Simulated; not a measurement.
A structure of Ta 3C with twin stacking, 12 layers (in a parent form that need not be the stable one) off equilibrium:

```yaml
crystal:
  lattice:
    - [2.98700, 0.00000, 0.00000]
    - [-1.49350, 2.58682, 0.00000]
    - [0.00000, 0.00000, 29.26647]
  atoms:
    - { symbol: Ta, position: [0.00000, 0.00000, 0.00000] }
    - { symbol: Ta, position: [0.33333, 0.66667, 0.08333] }
    - { symbol: Ta, position: [0.66667, 0.33333, 0.16667] }
    - { symbol: Ta, position: [0.00000, 0.00000, 0.25000] }
    - { symbol: Ta, position: [0.33333, 0.66667, 0.33333] }
    - { symbol: Ta, position: [0.66667, 0.33333, 0.41667] }
    - { symbol: Ta, position: [0.00000, 0.00000, 0.50000] }
    - { symbol: Ta, position: [0.66667, 0.33333, 0.58333] }
    - { symbol: Ta, position: [0.33333, 0.66667, 0.66667] }
    - { symbol: Ta, position: [0.00000, 0.00000, 0.75000] }
    - { symbol: Ta, position: [0.66667, 0.33333, 0.83333] }
    - { symbol: Ta, position: [0.33333, 0.66667, 0.91667] }
```

The numbers are results of PBE (plane waves to 420 eV, PAW), not measurements. Scalar-relativistic, without spin–orbit coupling; the runs are not spin-polarised. Its k-point mesh 27×27×4, Fermi–Dirac width 0.1 eV.

### Question
What forces act on the atoms (eV/Å, in the order given), and what is the pressure?

### Answer
```json
[
 {"atom": "Ta1", "Fx": "0.000", "Fy": "0.000", "Fz": "0.000"},
 {"atom": "Ta2", "Fx": "0.000", "Fy": "0.000", "Fz": "0.060"},
 {"atom": "Ta3", "Fx": "0.000", "Fy": "0.000", "Fz": "0.012"},
 {"atom": "Ta4", "Fx": "0.000", "Fy": "0.000", "Fz": "0.000"},
 {"atom": "Ta5", "Fx": "0.000", "Fy": "0.000", "Fz": "-0.012"},
 {"atom": "Ta6", "Fx": "0.000", "Fy": "0.000", "Fz": "-0.060"},
 {"atom": "Ta7", "Fx": "0.000", "Fy": "0.000", "Fz": "0.000"},
 {"atom": "Ta8", "Fx": "0.000", "Fy": "0.000", "Fz": "0.060"},
 {"atom": "Ta9", "Fx": "0.000", "Fy": "0.000", "Fz": "0.012"},
 {"atom": "Ta10", "Fx": "0.000", "Fy": "0.000", "Fz": "0.000"},
 {"atom": "Ta11", "Fx": "0.000", "Fy": "0.000", "Fz": "-0.012"},
 {"atom": "Ta12", "Fx": "0.000", "Fy": "0.000", "Fz": "-0.060"}
]
```

Pressure: -0.09 GPa.
